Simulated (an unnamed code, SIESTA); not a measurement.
A SIESTA input for a self-consistent single point of Fe2Si (I4/mmm, 3 atoms in the cell) (DFT, LDA PW92, numerical atomic orbitals DZP, PseudoDojo LDA standard norm-conserving potentials (rewritten from UPF to PSML)):

```
# files in the folder: Fe.psml Si.psml (PseudoDojo LDA standard)
SystemName  Fe2Si
SystemLabel fe2si

NumberOfAtoms                3
NumberOfSpecies              2
%block ChemicalSpeciesLabel
  1 26 Fe
  2 14 Si
%endblock ChemicalSpeciesLabel
LatticeConstant              1.0 Bohr
%block LatticeVectors
    -2.521168661    2.521168661    8.330838723
     2.521168661   -2.521168661    8.330838723
     2.521168661    2.521168661   -8.330838723
%endblock LatticeVectors
AtomicCoordinatesFormat      ScaledCartesian
%block AtomicCoordinatesAndAtomicSpecies
     0.000000000   -0.000000000    5.658805511  1
     0.000000000   -0.000000000   11.002871935  1
     0.000000000    0.000000000    0.000000000  2
%endblock AtomicCoordinatesAndAtomicSpecies

XC.functional                LDA
XC.authors                   PW92
PAO.BasisSize                DZP
PAO.EnergyShift              0.01 Ry
MeshCutoff                   350 Ry
%block kgrid.MonkhorstPack
    9   0   0  0.0
    0   9   0  0.0
    0   0   9  0.0
%endblock kgrid.MonkhorstPack
OccupationFunction           FD
ElectronicTemperature        136.0 meV
Spin                         polarized
%block DM.InitSpin
  1 +4.00
  2 +4.00
  3 +0.00
%endblock DM.InitSpin

MaxSCFIterations             150
SCF.Mixer.Method             Pulay
SCF.Mixer.Weight             0.1
SCF.Mixer.History            6
SCF.DM.Tolerance             1.0E-04
Diag.ParallelOverK           true
WriteForces                  true
Charge.Mulliken              end
```

### Question
Give the unnamed-code input for the same structure, mesh, smearing and functional.

### Answer
One input that does it (others would too):

Unnamed-code input:
```yaml
crystal:
  lattice:
    - [-1.33414500, 1.33414500, 4.40849000]
    - [1.33414500, -1.33414500, 4.40849000]
    - [1.33414500, 1.33414500, -4.40849000]
  atoms:
    - { symbol: Fe, position: [0.33963000, 0.33963000, 0.00000000], spin: 4.0 }
    - { symbol: Fe, position: [0.66037000, 0.66037000, 0.00000000], spin: 4.0 }
    - { symbol: Si, position: [0.00000000, 0.00000000, 0.00000000] }
kpoints:
  mp_grid: { grid: [9, 9, 9] }
hamiltonian:
  xc: lda
  pseudopotentials: { paw: { folder: ./paw }, kind: paw }
magnetization:
  spin_polarized: true
scf:
  occupations: { method: fermi_dirac, width: 0.01 Ry }
output:
  forces: true
  eigenvalues: true
  stress: true
```

Basis, cutoffs, solver keys and any potentials are the target program's own. This input uses DFT, LDA (PW92), plane waves, PAW files made with PBE. LDA parametrisations can differ slightly between programs. The width in Ry is rounded to four decimals.

The starting cell comes from a database of computed structures (which also holds hypothetical and non-ambient phases and stackings), without a prior relaxation at this level. Its lattice was rescaled by a random factor within 2.5 % of one.
